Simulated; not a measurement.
Start of a relaxation of (ScN)5/(ZrN)1 rock salt (110) superlattice on ScN:

```yaml
crystal:
  lattice:
    - [3.19008, 0.00000, 0.00000]
    - [0.00000, 4.51134, 0.00000]
    - [0.00000, 0.00000, 9.61825]
  atoms:
    - { symbol: Sc, position: [0.00000, 0.00000, 0.00000] }
    - { symbol: N, position: [0.00000, 0.50000, 0.00000] }
    - { symbol: Sc, position: [0.50000, 0.50000, 0.16583] }
    - { symbol: N, position: [0.50000, 0.00000, 0.16583] }
    - { symbol: Sc, position: [0.00000, 0.00000, 0.33167] }
    - { symbol: N, position: [0.00000, 0.50000, 0.33167] }
    - { symbol: Sc, position: [0.50000, 0.50000, 0.49751] }
    - { symbol: N, position: [0.50000, 0.00000, 0.49751] }
    - { symbol: Sc, position: [0.00000, 0.00000, 0.66334] }
    - { symbol: N, position: [0.00000, 0.50000, 0.66334] }
    - { symbol: Zr, position: [0.50000, 0.50000, 0.83167] }
    - { symbol: N, position: [0.50000, 0.00000, 0.83167] }
```

All values below come from PBE (plane waves to 420 eV, PAW). Scalar-relativistic, without spin–orbit coupling. Its k-point mesh 12×8×4, Fermi–Dirac width 0.05 eV.

Held fixed: cell quantities a, b, angles; free forces relaxed under 0.02 eV/Å.

What does it relax into, and how much energy is released?

The energy falls by 0.033 eV, and the end has space group Pmmm, which the start had and the run cannot lower.

```yaml
crystal:
  lattice:
    - [3.19008, 0.00000, 0.00000]
    - [0.00000, 4.51134, 0.00000]
    - [0.00000, 0.00000, 9.61098]
  atoms:
    - { symbol: Sc, position: [0.00000, 0.00000, 0.00248] }
    - { symbol: N, position: [0.00000, 0.50000, 0.99725] }
    - { symbol: Sc, position: [0.50000, 0.50000, 0.16789] }
    - { symbol: N, position: [0.50000, 0.00000, 0.16503] }
    - { symbol: Sc, position: [0.00000, 0.00000, 0.33167] }
    - { symbol: N, position: [0.00000, 0.50000, 0.33167] }
    - { symbol: Sc, position: [0.50000, 0.50000, 0.49545] }
    - { symbol: N, position: [0.50000, 0.00000, 0.49831] }
    - { symbol: Sc, position: [0.00000, 0.00000, 0.66086] }
    - { symbol: N, position: [0.00000, 0.50000, 0.66609] }
    - { symbol: Zr, position: [0.50000, 0.50000, 0.83167] }
    - { symbol: N, position: [0.50000, 0.00000, 0.83167] }
```
